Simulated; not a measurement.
Starting geometry of a relaxation of a model of amorphous Si₃₀C₁₂N₂₄, as a machine-learned potential (CHGNet) left it. It is a model cell: composition and starting density were chosen by hand, and all elements were melted together.

```
CELL_PARAMETERS angstrom
      9.39019     0.00000     0.00000
      0.00000     9.39019     0.00000
      0.00000     0.00000     9.39019
ATOMIC_POSITIONS crystal
  Si 0.88604 0.58380 0.79368
  Si 0.99733 0.13280 0.36843
  Si 0.34960 0.44205 0.32592
  Si 0.65219 0.11725 0.64237
  Si 0.92947 0.26635 0.67227
  Si 0.17101 0.38644 0.76650
  Si 0.39984 0.60008 0.63261
  Si 0.65007 0.62774 0.31425
  Si 0.21636 0.92880 0.66976
  Si 0.72547 0.83305 0.18018
  Si 0.49035 0.93159 0.08951
  Si 0.75030 0.03450 0.33555
  Si 0.90905 0.48048 0.08186
  Si 0.91560 0.16625 0.05584
  Si 0.24441 0.25026 0.14922
  Si 0.09802 0.45237 0.51690
  Si 0.16730 0.98836 0.98319
  Si 0.67925 0.81735 0.75415
  Si 0.96162 0.82177 0.47364
  Si 0.73521 0.40013 0.85451
  Si 0.60615 0.42164 0.14828
  Si 0.28756 0.72205 0.10037
  Si 0.84753 0.39094 0.37982
  Si 0.92240 0.05659 0.81370
  Si 0.44525 0.08499 0.36428
  Si 0.20786 0.72654 0.40720
  Si 0.38572 0.46046 0.93873
  Si 0.97583 0.75842 0.12508
  Si 0.60714 0.70281 0.97040
  Si 0.65474 0.57598 0.55697
  C  0.40028 0.91825 0.26830
  C  0.20484 0.44686 0.17549
  C  0.38745 0.80956 0.67968
  C  0.01813 0.68936 0.32672
  C  0.39796 0.16272 0.92545
  C  0.73444 0.30795 0.66248
  C  0.58398 0.49470 0.95823
  C  0.00422 0.52699 0.35036
  C  0.05396 0.46199 0.21724
  C  0.93105 0.64287 0.97334
  C  0.27685 0.54614 0.47997
  C  0.23740 0.23181 0.65200
  N  0.85119 0.18764 0.25343
  N  0.32563 0.49992 0.77439
  N  0.35474 0.23876 0.30575
  N  0.13918 0.84882 0.52757
  N  0.26399 0.10790 0.62624
  N  0.02795 0.48958 0.68728
  N  0.43934 0.76895 0.01274
  N  0.09941 0.96678 0.81124
  N  0.78167 0.68299 0.66678
  N  0.50921 0.86862 0.69116
  N  0.50320 0.51962 0.26545
  N  0.72787 0.40186 0.53128
  N  0.35901 0.03510 0.97175
  N  0.14261 0.83237 0.07294
  N  0.10986 0.13784 0.08808
  N  0.76432 0.48139 0.22326
  N  0.32697 0.79053 0.27939
  N  0.99372 0.28411 0.48863
  N  0.75947 0.98824 0.73691
  N  0.26717 0.54105 0.06367
  N  0.61125 0.08365 0.45375
  N  0.35670 0.28126 0.99127
  N  0.85638 0.32923 0.98839
  N  0.89867 0.98649 0.42924
```

The numbers are results of PBE, scalar-relativistic without spin-orbit coupling (plane waves to 420 eV, PAW), not measurements. Sampling: the zone centre alone; Fermi-Dirac width 0.02 eV; no spin polarisation. The cell may change its volume, not its shape.

Cut-offs for bonds: Si-Si 2.60 Å, Si-C 2.19 Å, Si-N 2.18 Å, C-C 1.78 Å, C-N 1.68 Å, N-N 1.70 Å. Two cations that share two anions don't count as bonded, nor two that share one unless they lie closer than Si-Si 2.38 Å, Si-C 2.00 Å, C-C 1.63 Å.

**Question.** What does the relaxation do?

**Answer.** The energy falls by 89 meV/atom in 20 steps, and the largest force component goes from 2.79 to 0.012 eV/Å. Self-consistency was reached. The volume changes by -6.6 %, to 772.9 Å³ (the energy change holds a step of up to some meV/atom where a fresh plane-wave basis is taken at the new cell). Stress components of up to 3.3 GPa stay. Mean coordination at one set of cut-offs (metal atoms count anions alone where O, N, F or Cl are present): Si 3.80 to 3.97, C 3.33 to 3.33, N 3.00 to 3.21. A later run seeded with moments lost them.

**Question.** How do the atoms move (Å, apart from the cell's own change and a common shift)?

**Answer.** 
```
atom     dx     dy     dz
----  -----  -----  -----
N47    0.17  -0.02  -0.56
Si25  -0.43   0.05   0.35
Si6    0.45  -0.13  -0.21
C42    0.30   0.12  -0.36
C35    0.35   0.25   0.20
N52    0.28   0.37  -0.04
N51    0.33   0.17  -0.28
N48    0.04  -0.43   0.15
Si21  -0.06  -0.41  -0.07
C33    0.17   0.26  -0.24
N46   -0.18  -0.21   0.28
Si2    0.15  -0.30   0.10
Si4   -0.08  -0.33  -0.01
Si19  -0.20  -0.16   0.22
N66   -0.20  -0.10   0.24
N50    0.19   0.22  -0.02
Si7    0.07   0.28   0.01
N55    0.14   0.19   0.14
N64   -0.16   0.17  -0.15
C40   -0.27  -0.01   0.05
Si27   0.00   0.24   0.09
N61    0.22   0.00   0.09
Si16   0.09  -0.20  -0.10
Si23   0.05  -0.21  -0.09
N63   -0.22   0.05  -0.02
C39   -0.10  -0.19   0.06
Si17   0.14   0.17   0.03
Si29   0.20  -0.09   0.02
C31   -0.18   0.11   0.03
N57   -0.09   0.14  -0.13
N60   -0.09  -0.19   0.01
C36   -0.10  -0.18  -0.01
N44    0.05   0.19  -0.01
N62   -0.14   0.13   0.02
Si24   0.17   0.05   0.05
Si8   -0.02  -0.12  -0.14
Si9    0.14   0.09  -0.09
Si20  -0.15  -0.05  -0.10
N53   -0.04  -0.16  -0.08
Si15  -0.09   0.14  -0.06
C34   -0.14  -0.02   0.08
Si10  -0.01   0.13  -0.09
N59   -0.11   0.08   0.09
Si12  -0.15  -0.02   0.05
Si26  -0.12  -0.04   0.09
C38   -0.09  -0.06   0.10
N58   -0.06  -0.13   0.00
N65   -0.11  -0.04  -0.08
N43   -0.02  -0.12   0.07
Si18   0.12   0.04   0.04
N45   -0.12   0.04  -0.03
N54   -0.07  -0.10   0.02
N56   -0.04   0.11  -0.02
Si30   0.11   0.00  -0.04
Si13  -0.07  -0.06   0.06
C41    0.05   0.08   0.06
C32   -0.03   0.08   0.06
Si1    0.06  -0.08  -0.03
Si14  -0.05   0.00   0.08
Si22  -0.01   0.09   0.02
Si28  -0.05   0.07   0.03
Si3   -0.07  -0.02   0.04
Si11  -0.03   0.07   0.00
N49    0.06   0.00   0.00
C37    0.01  -0.03   0.03
Si5    0.02   0.00   0.02
```
